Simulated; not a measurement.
An input (DFT with PBEsol, PAW potentials and a 420 eV plane-wave cutoff, spin-orbit coupling left out):

Input:
```yaml
crystal:
  lattice:
    - [3.5451199212, 0, 0]
    - [0, 3.5451199212, 0]
    - [1.7725599606, -1.7725599606, 2.5447598263]
  atoms:
    - { symbol: Li, position: [0, 0, 0] }
    - { symbol: Cl, position: [0.5, 0.5, 0] }
basis: { ecutwfc: 420, ecutrho_ratio: 4, xc_grid: 2, fft_grid_basis: typed }
kpoints: { mp_grid: { grid: [11, 11, 11] } }
hamiltonian:
  xc: pbesol
  dispersion: none
  pseudopotentials: { kind: paw }
scf: { occupations: { method: fermi_dirac, width: 0.05 } }
relax: { f_tol: 0.005, max_steps: 50, cell: { stress_tol: 0.01, fix: [a, b, gamma] } }
output: { forces: true, stress: true }
checkpoint: { write: state.ck, write_every: 1000 }
```

Which symmetry and how many k-points will the program report, and about how many plane waves at Γ?

Space group I4/mmm (ITA 139) with 16 operations, k-points 126 of 1331, and 617 plane waves at Γ.

And the final pressure?

0.50 GPa (compression positive).

The cells carry an imposed strain or load. No phonon test of stability was made. The cell was made from LiCl in the rock salt structure (space group Fm-3m, No. 225) by this change: biaxial strain −1.00 %, plane normal [001], relaxed out of plane.
